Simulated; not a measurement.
The parent structure is CrAgS₂ (space group R3m, No. 160; ferromagnetic).

```
CrAgS2
1.0
    1.73775     1.00329     6.66544
   -1.73775     1.00329     6.66544
    0.00000    -2.00658     6.66544
Cr Ag S
1 1 2
Cartesian
  0.00000   0.00000   0.01963
  0.00000   0.00000   3.07072
  0.00000   0.00000  14.67876
  0.00000   0.00000   5.45454
```

Cartesian axes are those of the cell as printed.

Structures relaxed with the program, PBEsol, PAW, cutoff 420 eV, spin-orbit coupling left out.

Base:

Simulated powder pattern, Cu Kα1, λ = 1.54056 Å (kinematic, ideal powder, no thermal factors, no anomalous dispersion; the 8 strongest lines at most, above 2 %, up to 2θ = 90°):

| 2θ (°) | I/Imax (%) | hkl |
|---|---|---|
| 13.27 | 18 | (003) |
| 26.73 | 30 | (006) |
| 30.00 | 100 | (101) |
| 31.00 | 58 | (012) |
| 37.36 | 37 | (015) |
| 43.65 | 74 | (107) |
| 47.23 | 33 | (018) |
| 52.62 | 49 | (110) |

The change: the symmetric strain tensor [-0.0184 0.0062 -0.0061; 0.0062 0.0074 -0.0108; -0.0061 -0.0108 0.0068], atoms relaxed at fixed cell.

After the change:

Simulated powder pattern, Cu Kα1, λ = 1.54056 Å (kinematic, ideal powder, no thermal factors, no anomalous dispersion; the 8 strongest lines at most, above 2 %, up to 2θ = 90°):

| 2θ (°) | I/Imax (%) | hkl |
|---|---|---|
| 26.55 | 92 | (006) |
| 29.68 | 98 | (101) |
| 30.30 | 100 | (0 1 -1) |
| 30.52 | 97 | (-1 1 1) |
| 42.85 | 80 | (107) |
| 43.88 | 71 | (-1 1 7) |
| 44.13 | 69 | (0 1 -7) |
| 47.41 | 64 | (1 0 -8) |

The indices refer to the base's conventional cell; one index is shown for lines that coincide. The space group is now P1 (No. 1).

The magnetic state is the one reached from the starting moments; the real material's order can differ, and small cells can't hold many antiferromagnetic ones. Stability against distortions was not tested.
